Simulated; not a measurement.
Cell and atoms of amorphous carbon (C72):

```xyz
72
Lattice="8.4468 0.0000 0.0000 0.0000 8.4468 0.0000 0.0000 0.0000 8.4468" Properties=species:S:1:pos:R:3 pbc="T T T"
C      6.3587     3.5997     7.0557
C      4.8478     7.7422     0.2736
C      1.2008     1.9071     4.6196
C      3.3051     7.6901     4.3116
C      7.8260     7.3500     0.4242
C      3.9451     2.8924     6.6813
C      1.1311     2.5879     1.8885
C      7.5812     5.4989     2.0945
C      0.1623     2.6996     4.1415
C      4.6171     5.1188     6.0134
C      3.2141     0.7854     7.6459
C      1.9562     0.9616     6.9607
C      3.5600     1.3772     3.5664
C      3.4208     5.2260     5.3030
C      5.9562     3.8048     2.4559
C      3.5044     8.0946     0.1213
C      8.4424     3.0960     2.8439
C      7.4932     2.3286     0.5404
C      1.5824     0.0226     1.3650
C      2.3016     3.6535     1.9156
C      1.8034     1.9799     5.9720
C      5.5038     0.0517     3.0272
C      8.1908     5.0273     8.2854
C      6.7977     2.8112     5.8226
C      7.7293     0.1557     1.0399
C      2.8063     5.9661     1.1637
C      0.7812     4.2156     0.3181
C      2.0432     8.3283     4.2201
C      5.9824     7.2244     2.4376
C      5.5274     2.4799     2.8157
C      6.4868     1.4566     5.9288
C      5.1619     6.8178     1.2850
C      7.5436     0.5133     5.5382
C      3.5858     3.6270     2.4817
C      6.5281     2.4424     8.0214
C      5.7392     1.2923     7.3357
C      5.7561     8.2415     7.6142
C      7.7941     3.3888     5.1039
C      8.2147     4.6993     5.2400
C      4.1605     2.4822     3.0879
C      1.5969     1.1443     2.1978
C      7.2422     6.7214     4.3500
C      2.0865     1.1772     3.6287
C      4.2656     1.6450     7.2436
C      0.9208     7.5557     4.4545
C      7.3309     4.0794     2.4398
C      1.5253     6.2796     4.6661
C      4.9283     3.9049     6.6303
C      4.2346     5.7482     1.5153
C      0.8022     0.2242     7.3714
C      6.7650     6.1496     6.7885
C      7.1434     1.2378     1.5197
C      1.1232     5.0067     5.0804
C      2.3624     4.3110     5.4498
C      2.9349     6.3764     4.6599
C      7.3601     5.8721     5.4078
C      6.1042     1.2468     2.5218
C      0.5679     8.3966     0.3298
C      2.6403     3.1004     6.0947
C      2.5646     7.4032     0.9516
C      1.9441     4.7412     1.1119
C      6.9526     6.4525     2.9707
C      4.6377     4.5298     2.1489
C      4.2683     0.1506     3.7173
C      8.0006     7.9554     4.6140
C      8.0814     8.3874     6.7397
C      7.9345     6.0063     0.8803
C      7.1259     7.5107     7.5091
C      7.1174     4.8540     7.4616
C      5.3279     6.3037     6.3733
C      4.9484     7.5772     6.4983
C      0.3671     2.9466     0.6655
```

Method: PBE, scalar-relativistic without spin-orbit coupling (plane waves to 420 eV, PAW). In the spin-polarised cell the level spacing at the Fermi energy can part levels of unlike spin.

The cell was made by melting and quenching with the CHGNet potential and then relaxed with DFT. The hot cell started wider than the set density and was brought back towards it in steps. It is the lowest in DFT energy of 2 quenches. It is a model cell: composition and starting density were chosen by hand, and all elements were melted together. No dispersion term was used. Its density started from a set value of 2.44 and ended at 2.38 g/cm³. Cooling (nominally 1600 K/ps over its main leg) ran many orders faster than in experiment, which tends to leave more defects and strain. Values belong to this one cell and scatter from quench to quench. The volume was held where the preparation left it, at a PBE pressure of 8.5 GPa. Stress components on the final sampling reach 11.4 GPa. On a 2×2×2 Γ-centred mesh force components of up to 0.40 eV/Å stay, since the relaxation ran on one k-point at (1/4, 1/4, 1/4).

Neighbours within C-C 1.74 Å count as bonded.

Problem. Give the coordination numbers, mean bond lengths and angles.

Solution. 
```json
{
  "Mean coordination of C": "3.11 (1 with 2, 62 with 3, 9 with 4)",
  "Mean C-C bond": "1.449 Å (spread 0.062 Å, 112 counted)",
  "Bond angle at C": "mean 116.8°, spread 12.1°"
}
```

Problem. Which atoms depart from the most common coordination of their element?

Solution. C1 has 4 (C35 1.52 Å, C69 1.52 Å, C48 1.52 Å, C24 1.53 Å); C5 has 4 (C25 1.40 Å, C67 1.42 Å, C68 1.54 Å, C58 1.59 Å); C7 has 4 (C72 1.49 Å, C41 1.55 Å, C17 1.57 Å, C20 1.58 Å); C36 has 4 (C44 1.52 Å, C37 1.52 Å, C35 1.55 Å, C31 1.60 Å); C37 has 4 (C2 1.52 Å, C36 1.52 Å, C71 1.53 Å, C68 1.56 Å); C43 has 4 (C28 1.42 Å, C13 1.49 Å, C41 1.51 Å, C3 1.52 Å); C51 has 4 (C69 1.50 Å, C70 1.50 Å, C56 1.53 Å, C68 1.58 Å); C58 has 4 (C50 1.45 Å, C19 1.45 Å, C25 1.48 Å, C5 1.59 Å); C68 has 4 (C66 1.51 Å, C5 1.54 Å, C37 1.56 Å, C51 1.58 Å); C71 has 2 (C70 1.33 Å, C37 1.53 Å).
